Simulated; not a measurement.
**Effect of Sr → Ca on SrTiO3**

Take SrTiO3 in the cubic perovskite structure (space group Pm-3m, No. 221; a = 3.9070 Å) as the base.

The change: full substitution Sr → Ca; the structure is relaxed again.

Computed with plane-wave PAW DFT at the r2SCAN level (unnamed code 500 eV), spin-orbit coupling left out. Settings: 9×9×9 k-points, 0.05 eV Fermi–Dirac smearing.

The volume per atom falls by 0.494 Å³ (11.93 Å³ → 11.43 Å³) and the lattice parameter a drops by 0.055 Å to 3.852 Å. The shortest interatomic distance shrinks by 0.027 Å to 1.926 Å and the band gap rises by 0.064 eV, from 2.26 eV to 2.33 eV. The gap character remains indirect, R → Γ and the smallest direct gap grows by 0.17 eV (2.63 eV → 2.80 eV). The width of the top valence band rises by 0.04 eV (1.06 eV → 1.10 eV).

Final structure:

```
CELL_PARAMETERS angstrom
      3.85219     0.00000     0.00000
      0.00000     3.85219     0.00000
      0.00000     0.00000     3.85219
ATOMIC_POSITIONS crystal
  Ca 0.00000 0.00000 0.00000
  Ti 0.50000 0.50000 0.50000
  O  0.00000 0.50000 0.50000
  O  0.50000 0.50000 0.00000
  O  0.50000 0.00000 0.50000
```

Stability against distortions was not tested. The final runs are not spin-polarised. Many cubic perovskites are stable only at high temperature; tilts and polar distortions were not tested.
